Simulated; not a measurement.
This concerns the energy of the reaction as written. Reaction: 2 cell B → cell A + Si (diamond). A negative value means that the right-hand side lies lower.

Cell A: a cell of composition Si47C48, 3.16 g/cm³, strained in plane, with a, b and their angle held at those of SiC (3C, zinc blende, F-43m); spin state with PBE: run without spin, k-point mesh 4×3×1.
```
CELL_PARAMETERS angstrom
      6.19371     0.00021    -0.04334
     -0.00007     7.58585     0.02705
     -0.15149     0.08810    21.21603
ATOMIC_POSITIONS crystal
  Si 0.92531 0.63491 0.08998
  C  0.95360 0.38943 0.09970
  Si 0.20069 0.29966 0.14207
  C  0.18018 0.04908 0.14912
  Si 0.17169 0.95841 0.06737
  Si 0.18956 0.63175 0.22197
  C  0.16644 0.71667 0.04511
  C  0.19859 0.38228 0.22483
  Si 0.98469 0.29289 0.02001
  Si 0.93158 0.96555 0.18889
  C  0.92136 0.05199 0.03445
  C  0.93341 0.71653 0.17948
  Si 0.96404 0.63076 0.35173
  C  0.96105 0.38130 0.34992
  Si 0.21274 0.29265 0.39202
  C  0.17030 0.04666 0.39741
  Si 0.18407 0.96402 0.31369
  C  0.19854 0.71528 0.30742
  C  0.26130 0.33966 0.47261
  Si 0.95031 0.29851 0.26715
  Si 0.91449 0.97468 0.44383
  C  0.93357 0.04819 0.27251
  C  0.96758 0.73152 0.44076
  Si 0.06784 0.07652 0.58238
  C  0.03997 0.32378 0.59309
  Si 0.29327 0.40391 0.63469
  C  0.29846 0.65410 0.63596
  Si 0.28703 0.74440 0.55250
  Si 0.31099 0.07012 0.71186
  C  0.32246 0.98661 0.53921
  C  0.29936 0.31950 0.71795
  Si 0.02630 0.41237 0.51057
  Si 0.05473 0.73923 0.67775
  C  0.03629 0.66209 0.51007
  C  0.06139 0.98849 0.66907
  Si 0.06592 0.06613 0.83590
  C  0.04611 0.31624 0.84358
  Si 0.29356 0.40006 0.88735
  C  0.33051 0.64623 0.89373
  Si 0.31642 0.73476 0.80566
  Si 0.32180 0.06444 0.95309
  C  0.31469 0.98376 0.79554
  C  0.24794 0.30954 0.96731
  Si 0.05067 0.40163 0.76015
  Si 0.08972 0.73014 0.93766
  C  0.06163 0.65187 0.76303
  C  0.07283 0.97151 0.91688
  Si 0.42638 0.63490 0.08996
  C  0.45384 0.38938 0.09971
  Si 0.70077 0.30043 0.14236
  C  0.68012 0.04963 0.14904
  Si 0.67171 0.95861 0.06732
  Si 0.68937 0.63238 0.22393
  C  0.66636 0.71675 0.04468
  C  0.69873 0.38289 0.22538
  Si 0.48482 0.29281 0.02002
  Si 0.43230 0.96532 0.18887
  C  0.42120 0.05195 0.03446
  C  0.43524 0.71650 0.17934
  Si 0.44081 0.62736 0.35314
  C  0.45708 0.37994 0.34955
  Si 0.71073 0.29240 0.38945
  C  0.67058 0.05026 0.39918
  Si 0.68385 0.96360 0.31484
  Si 0.71740 0.62061 0.44878
  C  0.69603 0.71383 0.31206
  C  0.75581 0.38447 0.46762
  Si 0.44930 0.29813 0.26694
  Si 0.40981 0.97340 0.44478
  C  0.43488 0.04789 0.27249
  C  0.45922 0.72706 0.43774
  Si 0.56446 0.07268 0.58323
  C  0.54192 0.31979 0.59398
  Si 0.79424 0.40359 0.63453
  C  0.79839 0.65483 0.63651
  Si 0.80058 0.75121 0.55521
  Si 0.81129 0.07025 0.71178
  C  0.82201 0.99386 0.53871
  C  0.79939 0.31992 0.71794
  Si 0.50273 0.40016 0.51226
  Si 0.55215 0.73881 0.67764
  C  0.51922 0.65505 0.51188
  C  0.56111 0.98750 0.66951
  Si 0.56594 0.06612 0.83589
  C  0.54602 0.31618 0.84358
  Si 0.79351 0.40010 0.88730
  C  0.83040 0.64628 0.89365
  Si 0.81622 0.73484 0.80555
  Si 0.82186 0.06446 0.95308
  C  0.81476 0.98388 0.79548
  C  0.74793 0.30954 0.96727
  Si 0.55062 0.40155 0.76015
  Si 0.58993 0.73015 0.93780
  C  0.56141 0.65168 0.76300
  C  0.57288 0.97150 0.91689
```

Cell B: a cell of composition Si24C24, 3.07 g/cm³, strained in plane, with a, b and their angle held at those of SiC (3C, zinc blende, F-43m); spin state with PBE: run without spin, k-point mesh 7×3×1.
```yaml
crystal:
  lattice:
    - [3.09693, 0.00000, 0.00000]
    - [0.00000, 7.58590, 0.00000]
    - [0.00000, 0.00000, 22.17323]
  atoms:
    - { symbol: Si, position: [0.00000, 0.64407, 0.09484] }
    - { symbol: C, position: [0.00000, 0.39532, 0.09756] }
    - { symbol: Si, position: [0.50000, 0.31147, 0.13930] }
    - { symbol: C, position: [0.50000, 0.06279, 0.14633] }
    - { symbol: Si, position: [0.50000, 0.96276, 0.06912] }
    - { symbol: Si, position: [0.50000, 0.64507, 0.21849] }
    - { symbol: C, position: [0.50000, 0.72559, 0.05945] }
    - { symbol: C, position: [0.50000, 0.39516, 0.22117] }
    - { symbol: Si, position: [0.00000, 0.30203, 0.01776] }
    - { symbol: Si, position: [0.00000, 0.97642, 0.18393] }
    - { symbol: C, position: [0.00000, 0.05906, 0.03166] }
    - { symbol: C, position: [0.00000, 0.72688, 0.17930] }
    - { symbol: Si, position: [0.00000, 0.64565, 0.33852] }
    - { symbol: C, position: [0.00000, 0.39606, 0.34442] }
    - { symbol: Si, position: [0.50000, 0.31596, 0.38680] }
    - { symbol: C, position: [0.50000, 0.06619, 0.38567] }
    - { symbol: Si, position: [0.50000, 0.97732, 0.30267] }
    - { symbol: Si, position: [0.50000, 0.64628, 0.46198] }
    - { symbol: C, position: [0.50000, 0.72829, 0.29977] }
    - { symbol: C, position: [0.50000, 0.39360, 0.46744] }
    - { symbol: Si, position: [0.00000, 0.31310, 0.26230] }
    - { symbol: Si, position: [0.00000, 0.96942, 0.41808] }
    - { symbol: C, position: [0.00000, 0.06276, 0.26484] }
    - { symbol: C, position: [0.00000, 0.73172, 0.41810] }
    - { symbol: Si, position: [0.00000, 0.05593, 0.59484] }
    - { symbol: C, position: [0.00000, 0.30468, 0.59756] }
    - { symbol: Si, position: [0.50000, 0.38853, 0.63930] }
    - { symbol: C, position: [0.50000, 0.63721, 0.64633] }
    - { symbol: Si, position: [0.50000, 0.73724, 0.56912] }
    - { symbol: Si, position: [0.50000, 0.05493, 0.71849] }
    - { symbol: C, position: [0.50000, 0.97441, 0.55945] }
    - { symbol: C, position: [0.50000, 0.30484, 0.72117] }
    - { symbol: Si, position: [0.00000, 0.39797, 0.51776] }
    - { symbol: Si, position: [0.00000, 0.72358, 0.68393] }
    - { symbol: C, position: [0.00000, 0.64094, 0.53166] }
    - { symbol: C, position: [0.00000, 0.97312, 0.67930] }
    - { symbol: Si, position: [0.00000, 0.05435, 0.83852] }
    - { symbol: C, position: [0.00000, 0.30394, 0.84442] }
    - { symbol: Si, position: [0.50000, 0.38404, 0.88680] }
    - { symbol: C, position: [0.50000, 0.63381, 0.88567] }
    - { symbol: Si, position: [0.50000, 0.72268, 0.80267] }
    - { symbol: Si, position: [0.50000, 0.05372, 0.96198] }
    - { symbol: C, position: [0.50000, 0.97171, 0.79977] }
    - { symbol: C, position: [0.50000, 0.30640, 0.96744] }
    - { symbol: Si, position: [0.00000, 0.38690, 0.76230] }
    - { symbol: Si, position: [0.00000, 0.73058, 0.91808] }
    - { symbol: C, position: [0.00000, 0.63724, 0.76484] }
    - { symbol: C, position: [0.00000, 0.96828, 0.91810] }
```

Reference: Si (diamond, Fd-3m), 2 atoms in the cell, k-point mesh 10×10×10 on the run's own vectors. Conventional cell: a = b = c = 5.470 Å, α = β = γ = 90.00°.

Computed with an electronic-structure code (plane waves, PAW), the program's default PAW set, cutoff 420 eV, 500 eV for r2SCAN. The structures are at rest with PBE, within the held lattices; other levels are single points on them. HSE06 runs on coarser k-point meshes, mended by the PBE difference between the two meshes. Neutral cells; Fermi-Dirac smearing of at most 0.05 eV in the solids, energies taken to zero width. The lattices are those relaxed with PBE or held as stated, so at other levels the solids can be strained, which adds to the spread. Larger cells are relaxed from a start prepared with the learned potential CHGNet, on a coarser mesh till forces fall under 0.03 eV/Å, which some starts already meet. A dispersion term (D3(BJ), or D4 for r2SCAN) was computed beside these levels and is taken off wherever the name lacks it. The PAW files were made for PBE and serve at the other functionals too. Space groups of crystals are read within 0.01 Å. Nuclei at rest; no vibrational terms. The structures are the rest points that the relaxations reached, not proven lowest. Values are for these cell sizes. The cells' k-point meshes differ in density, so the last digit is unsettled. Cell B has symmetry Pmc2₁ within 0.02 Å and got no random move, so less symmetric positions, which may lie lower, weren't tried.

### Question
Predict the value from r2SCAN.

### Answer
-1.47 eV, for 2 cell B → cell A + Si (diamond).

### Question
List the value at the remaining levels and say how far they part.

### Answer
```json
[
 {"Method": "PBE", "value (eV)": "-1.26", "less r2SCAN": "0.21"},
 {"Method": "HSE06", "value (eV)": "-2.14", "less r2SCAN": "-0.67"}
]
```

The levels shown span 0.88 eV, from HSE06 (-2.14) to PBE (-1.26).

The program is a quantum-chemistry and plane-wave code.
